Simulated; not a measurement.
# Al: point defects

Base system: an 8-atom supercell of Al in the fcc (Cu type) structure (space group Fm-3m, No. 225; a = 4.040 Å) at its relaxed geometry.

One neutral defect a cell, atoms relaxed at fixed cell.

All numbers come from an electronic-structure code, PBE, PAW, cutoff 420 eV, no spin-orbit coupling, earlier PAW set.

```csv
variant,pressure,largest displacement of a host atom from its site in the perfect cell
perfect supercell,-0.2 GPa,–
Zn on a Al site,-0.6 GPa,0.00 Å
"Y on a Al site, symmetric start",9.5 GPa,0.00 Å
Li interstitial (started 2.02 Å from the nearest host atom),12.9 GPa,0.16 Å
In on a Al site,6.4 GPa,0.00 Å
Al vacancy,-2.3 GPa,0.00 Å
```

In so small a cell the defect repeats every few ångströms: this is an ordered compound, not a dilute defect. Every host atom here lies midway between two images of the substituted or vacant site, so symmetry holds it in place: the displacements of 0.00 Å come from the cell and don't show how the neighbours of a dilute defect relax. Defects with a symmetric start kept the site's symmetry and may sit on a saddle; the others started slightly shaken. All final runs are without spin polarisation. The cell was relaxed on a denser k-mesh, where its pressure is 0.0 GPa: the perfect supercell's -0.2 GPa comes from the coarser mesh of the supercell runs, so pressure differences of a few tenths of a GPa, as for Zn, are uncertain.
